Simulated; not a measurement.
A geometry from early in the relaxation of S on the 1x1 (10-10) surface of wurtzite ZnO (cut with top plane O + Zn), one in a 1x1 cell, started at the site 'hollow O'.

Host crystal: wurtzite ZnO, with a band gap (PBE, scalar-relativistic without spin-orbit coupling).

```xyz
17
Lattice="3.2795 0.0000 0.0000 0.0000 5.2938 0.0000 0.0000 0.0000 28.5000" Properties=species:S:1:pos:R:3 pbc="T T T"
O      1.6397     1.9981     9.5337
Zn     1.6397     5.4592     9.8703
O      0.0000     4.6170    10.4747
Zn     0.0000     2.6193    10.3425
O      0.0000     1.9680    12.3364
Zn     0.0000     5.2726    12.4339
O      1.6397     4.6064    13.3227
Zn     1.6397     2.5965    13.2567
O      1.6397     1.9595    15.1773
Zn     1.6397     5.2434    15.2433
O      0.0000     4.6149    16.1636
Zn     0.0000     2.6257    16.0661
O      0.0000     1.9701    18.0253
Zn     0.0000     5.2662    18.1575
O      1.6397     4.6449    18.9663
Zn     1.6397     2.8123    18.6297
S      0.8199     4.0393    20.4263
```

Slab: 17 atoms, 9.4 Å thick at the start under the adsorbate (thin: gaps and levels are the slab's own); k 6x4x1, smearing 0.01 eV, dipole-corrected; one frame; no symmetry held; spin-polarised, no spin-orbit, no U, no dispersion correction.

Question: Which of the free atoms feel forces over three tenths of the largest in PBE, and what are they? Held atoms (counted from 1): 1, 2, 3, 4, 5, 6, 7, 8.

Answer: 

| atom | Fx (eV/Å) | Fy | Fz |
|---|---|---|---|
| Zn16 | 0.35 | -2.36 | 0.61 |
| O15 | -0.09 | 2.19 | -1.10 |
| S17 | 0.16 | -0.40 | 1.60 |
| Zn14 | -0.01 | 0.99 | -0.68 |
| O13 | -0.33 | -0.36 | -0.86 |
